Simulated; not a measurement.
(HgS)7/(CuBr)7 zinc blende (110) superlattice on CuBr (HgS held in this type, which need not be the stable form)

A (110) superlattice of 7 layers of HgS and 7 of CuBr (both in the zinc blende type), in-plane lattice that of CuBr; the cell holds Hg7S7Cu7Br7 (HgS held in this type, which need not be the stable form).

Calculation: PBE (plane waves to 420 eV, PAW). No spin–orbit coupling; with elements this heavy it can move edges by tenths of an eV. Its k-point mesh 8×6×1, Fermi–Dirac width 0.01 eV.

| Item | Result |
|---|---|
| period | 29.79 Å |
| in-plane lattice vector | 4.047 Å |
| strain of bulk HgS held on this lattice, in plane and along the normal | -4.49 %, then +4.44 % |
| PBE gap of the superlattice over the mesh and listed points off it | under 0.05 eV, a closing that PBE's small gaps can cause |

```yaml
crystal:
  lattice:
    - [4.04673, 0.00000, 0.00000]
    - [0.00000, 5.72253, 0.00000]
    - [0.00000, 0.00000, 29.78752]
  atoms:
    - { symbol: Hg, position: [0.00000, 0.02667, 0.01141] }
    - { symbol: S, position: [0.50000, 0.27488, 0.99294] }
    - { symbol: Hg, position: [0.50000, 0.47756, 0.06948] }
    - { symbol: S, position: [0.00000, 0.75383, 0.07622] }
    - { symbol: Hg, position: [0.00000, 0.98936, 0.15026] }
    - { symbol: S, position: [0.50000, 0.26375, 0.14674] }
    - { symbol: Hg, position: [0.50000, 0.47724, 0.22252] }
    - { symbol: S, position: [0.00000, 0.75479, 0.22252] }
    - { symbol: Hg, position: [0.00000, 0.98936, 0.29479] }
    - { symbol: S, position: [0.50000, 0.26375, 0.29831] }
    - { symbol: Hg, position: [0.50000, 0.47756, 0.37557] }
    - { symbol: S, position: [0.00000, 0.75383, 0.36883] }
    - { symbol: Hg, position: [0.00000, 0.02667, 0.43364] }
    - { symbol: S, position: [0.50000, 0.27488, 0.45211] }
    - { symbol: Cu, position: [0.50000, 0.48761, 0.51370] }
    - { symbol: Br, position: [0.00000, 0.74057, 0.52096] }
    - { symbol: Cu, position: [0.00000, 0.99865, 0.58639] }
    - { symbol: Br, position: [0.50000, 0.24908, 0.58626] }
    - { symbol: Cu, position: [0.50000, 0.49808, 0.65386] }
    - { symbol: Br, position: [0.00000, 0.74878, 0.65492] }
    - { symbol: Cu, position: [0.00000, 0.00032, 0.72252] }
    - { symbol: Br, position: [0.50000, 0.25001, 0.72252] }
    - { symbol: Cu, position: [0.50000, 0.49808, 0.79119] }
    - { symbol: Br, position: [0.00000, 0.74878, 0.79012] }
    - { symbol: Cu, position: [0.00000, 0.99865, 0.85866] }
    - { symbol: Br, position: [0.50000, 0.24908, 0.85878] }
    - { symbol: Cu, position: [0.50000, 0.48761, 0.93135] }
    - { symbol: Br, position: [0.00000, 0.74057, 0.92408] }
```
